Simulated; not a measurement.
Unnamed-code run on the (101) slab of NiAl (cut from a parent of space group no. 221; 6 atoms in the cell): self-consistent single point.

Computed with PBE, PAW files (plane waves; the unnamed code).

The change in words: vacuum of 3 angstrom (first run: 12 Å). Reference geometry:
```yaml
crystal:
  lattice:
    - [2.89000, 0.00000, 0.00000]
    - [0.00000, 4.08708, 0.00000]
    - [0.00000, 0.00000, 16.08710]
  atoms:
    - { symbol: Al, position: [0.50421, 0.43363, 0.37235] }
    - { symbol: Al, position: [0.47872, 0.93310, 0.50025] }
    - { symbol: Al, position: [0.50658, 0.43954, 0.62847] }
    - { symbol: Ni, position: [0.00666, 0.92429, 0.37331] }
    - { symbol: Ni, position: [0.99346, 0.43957, 0.49735] }
    - { symbol: Ni, position: [0.01038, 0.92077, 0.62828] }
```

Reference input (self-consistent single point, DFT, PBE, plane waves, PAW files): basis.ecutwfc = 420 eV; kpoints.mp_grid.grid = 15 11 1; hamiltonian.xc = pbe; hamiltonian.pseudopotentials = {kind: paw} (the program's default PAW files); scf.occupations.method = fermi_dirac; scf.occupations.width = 0.1 eV. This run's input differs from it in these lines:

Unnamed-code input:
```diff
@@ -4,10 +4,10 @@
     - [0.000000, 4.087077, 0.000000]
-    - [0.000000, 0.000000, 16.087100]
+    - [0.000000, 0.000000, 7.120164]
   atoms:
-    - { symbol: Al, position: [0.504209, 0.433632, 0.372350] }
-    - { symbol: Al, position: [0.478718, 0.933098, 0.500250] }
-    - { symbol: Al, position: [0.506580, 0.439538, 0.628466] }
-    - { symbol: Ni, position: [0.006656, 0.924294, 0.373310] }
-    - { symbol: Ni, position: [-0.006542, 0.439575, 0.497350] }
-    - { symbol: Ni, position: [0.010379, 0.920772, 0.628280] }
+    - { symbol: Al, position: [0.504209, 0.433632, 0.210669] }
+    - { symbol: Al, position: [0.478718, 0.933098, 0.499643] }
+    - { symbol: Al, position: [0.506580, 0.439538, 0.789331] }
+    - { symbol: Ni, position: [0.006656, 0.924294, 0.212838] }
+    - { symbol: Ni, position: [0.993458, 0.439575, 0.493091] }
+    - { symbol: Ni, position: [0.010379, 0.920772, 0.788910] }
 basis:
```

The program printed (abridged):

```
SCF iter   1: F=—  HF=-19136.685946 eV  |F-HF|=—  |Δ(HF+E_count)|=         —  Δρ=1.26e-1  dr2=1.44e1  ethr=3.10e-3  ⟨swp⟩=6.6  Hψ=12771  notcnv=0  defer=6
all-band conjugate gradients solve this SCF's bands
preconditioner: auto → Kerker (q_TF=auto, 2.600 Å⁻¹)
SCF iter   2: F=—  HF=-19135.162784 eV  |F-HF|=—  |Δ(HF+E_count)|=    1.52e0  Δρ=3.47e-2  dr2=3.12e0  ethr=3.10e-3  ⟨swp⟩=2.6  Hψ=5622  notcnv=0  defer=53
   [... lines left out ...]
SCF iter   8: F=—  HF=-19134.351130 eV  |F-HF|=—  |Δ(HF+E_count)|=   4.35e-5  Δρ=1.43e-4  dr2=2.88e-5  ethr=8.08e-7  ⟨swp⟩=1.0  Hψ=3130  notcnv=0  defer=24
SCF iter   9: F=—  HF=-19134.351071 eV  |F-HF|=—  |Δ(HF+E_count)|=   5.86e-5  Δρ=4.90e-5  dr2=1.95e-6  ethr=4.57e-8  ⟨swp⟩=2.3  Hψ=4657  notcnv=0  defer=24
SCF iter  10: F=—  HF=-19134.351070 eV  |F-HF|=—  |Δ(HF+E_count)|=   4.78e-7  Δρ=1.22e-5  dr2=1.07e-7  ethr=3.09e-9  ⟨swp⟩=2.1  Hψ=5133  notcnv=0  defer=24
SCF iter  11: F=-19134.351070 eV  HF=-19134.351070 eV  |F-HF|=3.11e-8  |Δ(HF+E_count)|=   3.02e-8  Δρ=6.07e-6  dr2=2.54e-8  ethr=1.59e-10  ⟨swp⟩=6.5  Hψ=13045  notcnv=0
SCF 1 converged in 11 iterations: F = -19134.351070 eV  dr2 = 2.54e-8
Free energy (F): -19134.351070 eV
Internal energy: -19134.237277 eV  (E = F + TS)
E sigma→0 (E₀):  -19134.294174 eV
Entropy (-TS):   -0.113793 eV (-18.966 meV/atom)
Fermi energy:    11.087292 eV
--- Forces (eV/Å), atoms counted from 1 ---
  atom   1  Al    -0.04973805    -0.22000611    -0.43841362
  atom   2  Al     0.36588275     0.16899807     0.05963115
  atom   3  Al    -0.02652115    -0.46190391     0.17463607
  atom   4  Ni    -0.14540842     0.27472153    -0.04647393
  atom   5  Ni     0.01031536    -0.23287077     0.25474997
  atom   6  Ni    -0.15453282     0.47104549    -0.00408998
--- Stress (GPa, compression-positive) ---
       -7.114970       0.016434      -0.041928
        0.016434      -4.245301      -0.177048
       -0.041929      -0.177048      -7.299946
  P = ⅓ Tr σ = -6.2201 GPa (-62.201 kbar)
  The stress holds the Pulay correction. Without it, at fixed plane waves, as pw.x and ABINIT print it: P = -6.2701 GPa
```

The run converged in 11 iterations. Against the reference run the free energy falls by 192 meV/atom and the largest force goes from 0.839 to 0.496 eV/Å. With only 3 Å between them, the slab and its periodic images interact, so this is no longer an isolated slab. The mesh kept one k-point along the slab's normal (the shortened axis, still the cell's longest), which doesn't sample the bands' dispersion across the gap, so the size of these changes isn't converged.

The starting cell has typed, rounded lattice constants, without a prior relaxation at this level. The slab is cut from that crystal, and its faces are unrelaxed. Its atoms were displaced at random. Spin polarisation is off.
